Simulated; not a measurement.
## What tensor shear ε_xy = +0.29 % does to PbSe

The parent structure is PbSe in the rock salt structure (space group Fm-3m, No. 225; a = 6.102 Å). Axes: x, y, z lie along the cube axes.

Now apply this change: a pure shear with ε_xy = ε_yx = 0.0029; the atoms relax in the strained cell.

Method: PBEsol (plane waves to 420 eV, PAW, without spin-orbit coupling). Γ-centred 9×9×9 mesh, Fermi–Dirac width 0.05 eV.

The volume per atom remains 28.39 Å³ and the shortest interatomic distance remains 3.051 Å. The energy is nearly the same and the pressure (mean of the normal stresses, compression positive) is still 0.00 GPa. The band gap shrinks by 0.03 eV to 0.14 eV and the gap character amounts to indirect, S → R. The smallest direct gap stays 0.17 eV and the electron mass becomes 0.067 mₑ along k, 0.11 mₑ across (at L) (base: 0.066 mₑ along k, 0.12 mₑ across (at L)). The hole mass changes from 0.072 mₑ along k, 0.094 mₑ across (at L) to 0.071 mₑ along k, 0.094 mₑ across (at L) and the valley order (the lowest conduction-band minima on the path, energy above the VBM, named in the base's zone) goes from L along ⟨111⟩ 0.17 eV; a point along ⟨110⟩, about 0.6 Å⁻¹ from Γ 1.03 eV to L along [1-11] 0.14 eV; L along [111] 0.17 eV; a point along [1-10], about 0.6 Å⁻¹ from Γ 0.99 eV; a point along [110], about 0.6 Å⁻¹ from Γ 1.04 eV. The stress (xx, yy, zz, yz, xz, xy; compression positive) comes out as (0.00, 0.00, 0.00, 0.00, 0.00, -0.10) GPa.

Final structure:

```yaml
crystal:
  lattice:
    - [0.00885, 3.05080, 3.05080]
    - [3.05080, 0.00885, 3.05080]
    - [3.05965, 3.05965, 0.00000]
  atoms:
    - { symbol: Pb, position: [0.00000, 0.00000, 0.00000] }
    - { symbol: Se, position: [0.50000, 0.50000, 0.50000] }
```

Cost of the whole job for the changed cell (relaxation, final SCF and bands): roughly 29 core-seconds.

Spin-orbit coupling, missing from the scalar runs, can matter with Pb. Masses are band curvatures over ±0.01 Å⁻¹ around the edge. Along k means along the line from Γ to the band edge. No phonon test of stability was made. The zero or small gap of PbSe can change with the level of theory. Labels are those of the standard path for the cell's own space group.

The program is a quantum-chemistry and plane-wave code.
